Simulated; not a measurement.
# Si under a change: Si vacancy

Start from a 16-atom supercell of Si in the diamond structure (space group Fd-3m, No. 227; a = 5.444 Å) at its relaxed geometry.

The change: a neutral Si vacancy, atoms relaxed at fixed cell, starting from a slightly rattled geometry.

The values are results of r2SCAN (PAW, no spin-orbit coupling), not measurements. Settings: 4×4×4 k-points, 0.01 eV Fermi–Dirac smearing.

```json
{
  "pressure": "-1.7 GPa (base 0.0 GPa)",
  "largest_displacement_of_a_host_atom_from_its_site_in_the_perfect_cell": "0.01 Å"
}
```

The cell is small, so the values are those of an ordered array of vacancies at a high concentration; dilute-limit values will differ. In particular, the atoms hardly move here, while the neighbours of an isolated neutral vacancy in Si relax much further and pair up (Jahn–Teller distortion). The mesh was chosen for an insulator and is coarse for the gapless case. The defect cell is spin-polarised and ends with 0.5 μB, a fractional moment that hangs on the mesh and smearing.
